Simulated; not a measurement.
## A computed series for WC: response to strain

Start from WC (space group P-6m2, No. 187; a = 2.922 Å, c = 2.846 Å; relaxed with 0.1 eV smearing). Axes: x lies along a and z along c of the hexagonal cell.

Strains are applied to the cell and any free atomic positions relax.

Computed with plane-wave PAW DFT at the PBE level (unnamed code 420 eV), without spin-orbit coupling.

Notes on the quantities. pressure: mean of the normal stresses, compression positive; energy relative to the base: free energy F.

| variant | pressure | energy relative to the base | shortest interatomic distance |
|---|---|---|---|
| base | 0.0 GPa | 0 meV/atom | 4.171 bohr |
| tensor shear ε_xz = +1.43 % | ___ | +8.0 meV/atom | 4.121 bohr |
| tensor shear ε_xz = +1.14 % | 0.2 GPa | +5.1 meV/atom | 4.131 bohr |
| tensor shear ε_xz = +0.29 % | 0.0 GPa | +0.3 meV/atom | 4.161 bohr |
| tensor shear ε_xz = +0.57 % | 0.1 GPa | +1.3 meV/atom | 4.151 bohr |
| tensor shear ε_xz = +0.86 % | 0.1 GPa | ___ | 4.141 bohr |
| tensor shear ε_xz = +2.00 % | 0.7 GPa | ___ | 4.102 bohr |
| tensor shear ε_xz = +1.71 % | 0.5 GPa | +11 meV/atom | 4.112 bohr |

### Question
Complete the table.

### Answer

- tensor shear ε_xz = +1.43 %, pressure: 0.3 GPa
- tensor shear ε_xz = +0.86 %, energy relative to the base: +2.9 meV/atom
- tensor shear ε_xz = +2.00 %, energy relative to the base: +16 meV/atom

No phonon test of stability was made. All final runs are without spin polarisation.
